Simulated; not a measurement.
Structure of liquid or glassy (it is in mid-quench) hafnia (Hf$_{18}$O$_{35}$) (periodic cell): The frame is taken from the quench, at a set temperature of 1485 K (mean kinetic temperature of the ramp that ends there 1420 K), run with the CHGNet potential and a short-range wall. O atoms were pushed apart under 1.9 Å during the dynamics, to hinder bonds among them. The volume is set by the preparation, not predicted. It is a model cell: composition and starting density were chosen by hand, and all elements were melted together. Formal charges leave 2 electrons over. Levels lie close to the Fermi energy in this frame, and no moments were tried. The stretch lasted under a few ps.

```
Hf18O35
1.0
    8.71247     0.00000     0.00000
    0.00000     8.71247     0.00000
    0.00000     0.00000     8.71247
Hf O
18 35
Direct
  0.81905   0.71710   0.47103
  0.78264   0.76106   0.05628
  0.40230   0.56384   0.05874
  0.47440   0.86670   0.26622
  0.02048   0.41206   0.96485
  0.30472   0.25042   0.76464
  0.04962   0.36711   0.49653
  0.91653   0.08911   0.74616
  0.73081   0.50856   0.78633
  0.41224   0.56463   0.55683
  0.55945   0.92366   0.64591
  0.18740   0.00409   0.03432
  0.13594   0.73563   0.74677
  0.91477   0.06800   0.29111
  0.12961   0.73586   0.24828
  0.34287   0.20599   0.33487
  0.70498   0.43406   0.31200
  0.62147   0.13754   0.01062
  0.94444   0.12783   0.51782
  0.32637   0.81227   0.07315
  0.27505   0.57339   0.87648
  0.61513   0.65629   0.22678
  0.47157   0.37726   0.39824
  0.05772   0.27756   0.74157
  0.34679   0.70063   0.35501
  0.63720   0.66979   0.63110
  0.19760   0.23557   0.97013
  0.61812   0.65063   0.93561
  0.69005   0.90396   0.45219
  0.17277   0.95857   0.29819
  0.96721   0.57614   0.37123
  0.49517   0.40901   0.69617
  0.03482   0.77597   0.02445
  0.10870   0.25498   0.30759
  0.38136   0.76700   0.65101
  0.26950   0.25615   0.54024
  0.16937   0.53055   0.13217
  0.93939   0.07145   0.05879
  0.46186   0.06694   0.82928
  0.51253   0.34731   0.10595
  0.13080   0.95531   0.80821
  0.17217   0.54177   0.57904
  0.72409   0.19907   0.24793
  0.77206   0.25952   0.85115
  0.84361   0.48391   0.12326
  0.79757   0.44318   0.54222
  0.39170   0.06818   0.14850
  0.42063   0.01009   0.44956
  0.76717   0.90672   0.77205
  0.88395   0.83485   0.25570
  0.99604   0.79425   0.58599
  0.65176   0.92688   0.12948
  0.95318   0.56395   0.81478
```

Method: PBE, scalar-relativistic without spin-orbit coupling (plane waves to 420 eV, PAW). Sampling: one k-point at (1/4, 1/4, 1/4); Fermi-Dirac width 0.1 eV; no spin polarisation. One k-point is coarse where levels lie close to the Fermi energy, as here: forces can move by some tenths of an eV/Å on a denser mesh.

Q: What static pressure (without the ions' kinetic part) does the frame have on this sampling and cutoff?

A: -0.86 GPa

Q: Give the DFT forces beside those of the CHGNet potential, and the mean absolute difference of the components.

A: 
```tsv
atom	Fx	Fy	Fz	Fx CHGNet	Fy CHGNet	Fz CHGNet
Hf1	-0.02	-0.54	1.10	0.47	0.27	0.84
Hf2	1.89	-1.34	-0.09	2.04	-1.13	0.26
Hf3	-0.24	-0.16	0.14	-0.55	-0.09	0.17
Hf4	-0.23	1.45	1.13	-0.62	1.46	1.19
Hf5	1.48	-0.47	3.55	2.19	0.18	3.48
Hf6	2.01	0.85	-0.53	1.78	0.75	-0.96
Hf7	-2.24	0.44	0.60	-0.85	0.35	0.39
Hf8	0.54	-0.87	-0.60	0.59	-1.33	-0.38
Hf9	-3.08	-1.97	-2.41	-3.03	-0.74	-2.00
Hf10	-0.65	-0.62	-0.80	-0.90	-0.61	-0.87
Hf11	-0.94	-1.54	-0.19	-1.04	-1.62	-0.82
Hf12	-1.10	-0.15	0.57	-0.99	-0.38	1.36
Hf13	1.39	-2.00	0.74	1.35	-1.95	0.75
Hf14	0.17	0.36	0.34	0.46	-0.27	0.08
Hf15	-1.96	-2.20	-0.03	-1.46	-1.68	-0.33
Hf16	-0.27	-1.12	-0.90	-0.10	-1.15	-0.96
Hf17	-0.66	-1.41	-1.81	-0.89	-1.60	-1.74
Hf18	-0.77	1.63	1.90	-1.12	1.36	2.42
O19	-0.81	0.07	1.11	-0.87	0.01	1.26
O20	0.72	-1.90	0.53	0.84	-1.79	0.62
O21	-0.19	-1.18	-1.31	-0.13	-1.10	-1.40
O22	0.09	-0.27	0.71	0.42	-0.75	0.87
O23	2.25	2.48	-0.72	2.58	2.48	-0.86
O24	0.38	1.52	0.17	0.15	1.39	0.17
O25	-0.66	-1.61	-0.30	-0.69	-1.58	-0.33
O26	0.46	0.29	-0.73	0.98	-0.33	-0.55
O27	0.38	0.08	0.84	0.01	0.35	0.48
O28	-0.34	-0.95	-0.50	-0.32	-1.33	-0.83
O29	-1.20	1.29	-0.22	-0.91	0.95	0.00
O30	-1.75	0.41	-1.73	-2.09	0.09	-1.69
O31	1.48	-0.69	-1.17	0.96	-0.62	-0.96
O32	-0.21	-1.55	2.57	0.07	-1.26	2.79
O33	-0.22	0.45	-0.43	-0.60	0.40	-0.35
O34	-0.29	-0.21	-1.64	-0.65	0.08	-1.18
O35	-1.68	2.10	1.54	-1.50	1.97	1.60
O36	-1.45	-0.31	2.53	-1.77	-0.32	3.07
O37	1.19	-1.03	0.10	1.00	-1.07	-0.26
O38	0.93	0.46	-0.94	0.62	0.49	-0.96
O39	0.15	1.11	-0.41	0.54	1.10	-0.21
O40	-0.13	0.44	-1.62	0.03	0.52	-1.59
O41	-0.06	2.30	-0.22	-0.26	2.14	-0.57
O42	1.91	0.56	0.83	1.67	0.29	0.83
O43	0.46	0.21	-0.01	0.48	0.74	0.00
O44	-0.25	-0.06	0.61	-0.35	0.04	0.30
O45	0.53	-0.27	-2.29	0.11	-0.29	-1.94
O46	0.25	-0.35	0.27	-0.09	-0.23	-0.20
O47	1.58	0.84	-0.82	1.58	0.83	-1.11
O48	1.14	0.65	0.47	1.37	0.55	0.46
O49	-0.59	1.34	1.28	-0.51	1.59	0.97
O50	1.41	-0.68	2.01	1.30	-0.47	1.93
O51	-0.40	0.57	-0.37	-0.60	0.53	-0.34
O52	-0.20	2.11	-2.36	-0.16	2.16	-2.44
O53	-0.21	1.44	-0.49	-0.54	0.63	-0.46
```
(forces in eV/Å)
Mean absolute difference 0.233 eV/Å against an r.m.s. DFT component of 1.18 eV/Å.
